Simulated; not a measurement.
## AlP under load (space group I-4m2): band-edge transport data

Here is the system:

```xyz
2
Lattice="0.0000 2.6746 2.9332 2.6746 0.0000 2.9332 2.6746 2.6746 0.0000" Properties=species:S:1:pos:R:3 pbc="T T T"
Al     0.0000     0.0000     0.0000
P      1.3373     1.3373     1.4666
```

Method: PBE with spin-orbit coupling, rigid bands (plane waves, PAW). Condition of this run: uniaxial stress along [001] of -7 GPa (compression positive) (the target of the relaxation). Cell: cell and atoms relaxed with PBEsol, then loaded as said.

```
Quantity                                                                                                                                                          Result
---------------------------------------------------------------------------------------------------------------------------------------  -------------------------------
band gap                                                                                                                                                         1.31 eV
electron conductivity mass (300 K, dilute)                                                                                               0.42 (x), 0.42 (y), 0.30 (z) mₑ
hole conductivity mass (300 K, dilute)                                                                                                   0.41 (x), 0.41 (y), 0.70 (z) mₑ
effective density of states N_c (300 K)                                                                                                                      1.3e19 cm⁻³
effective density of states N_v (300 K)                                                                                                                      4.1e19 cm⁻³
density-of-states mass, electrons                                                                                                                                0.65 mₑ
density-of-states mass, holes                                                                                                                                    1.39 mₑ
Seebeck coefficient, n-type 1e19 cm⁻³, 300 K                                                                                                                   -242 μV/K
best n-type power factor at 300 K for τ = 10 fs (best axis; densities from 1e16 to 1e21 cm⁻³ tried, whether or not they can be reached)      6.8 μW/(cm·K²) at 3e19 cm⁻³
Seebeck coefficient, p-type 1e19 cm⁻³, 300 K                                                                                                                    368 μV/K
best p-type power factor at 300 K for τ = 10 fs (best axis; densities from 1e16 to 1e21 cm⁻³ tried, whether or not they can be reached)       22 μW/(cm·K²) at 1e20 cm⁻³
```

Rigid bands; masses and Seebeck coefficients take one relaxation time τ for all states and one kind of carrier; polarons and phonon drag are left out. Geometry: cell and atoms relaxed with PBEsol.
